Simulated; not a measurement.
Consider CsPbF3 in the cubic perovskite structure (space group Pm-3m, No. 221; a = 4.814 Å).

Levels (PAW): PBEsol (420 eV, without spin-orbit coupling); HSE06 (420 eV, without spin-orbit coupling).

The geometry is relaxed with PBEsol.

```
Property          Result
---------------  -------
PBEsol band gap  2.62 eV
```

What does HSE06 give at this geometry for the band gap?

The band gap grows by 1.136 eV, from 2.62 eV to 3.75 eV.

Single points use the geometry relaxed with PBEsol. The hybrid gap comes from the SCF mesh plus the semilocal run's edge points and a few special points and is an upper bound. Spin-orbit coupling, missing from the scalar runs, can matter with Pb. No phonon test of stability was made. Many cubic perovskites are stable only at high temperature; tilts and polar distortions were not tested.
